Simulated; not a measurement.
Consider Nb in the bcc (W type) structure (space group Im-3m, No. 229; a = 3.311 Å; relaxed with 0.1 eV smearing). Axes: x, y, z lie along the cube axes.

Computed with PBE (PAW, no spin-orbit coupling), earlier PAW set.

A first run, uniaxial strain ε_yy = −1.13 %, gives secant values C11 ≈ 250 GPa and C12 ≈ 140 GPa from its stress. A second run applies isotropic strain +1.62 %.

Problem. What does linear elasticity predict for the bulk modulus −ΔP/(ΔV/V₀) in the second run, and what does the run give?

Solution. Linear elasticity: (C11 + 2 C12)/3 = 180 GPa. The run gives 150 GPa; any difference comes from nonlinear terms at these strains and numerical noise.

No phonon test of stability was made. The final runs are not spin-polarised.
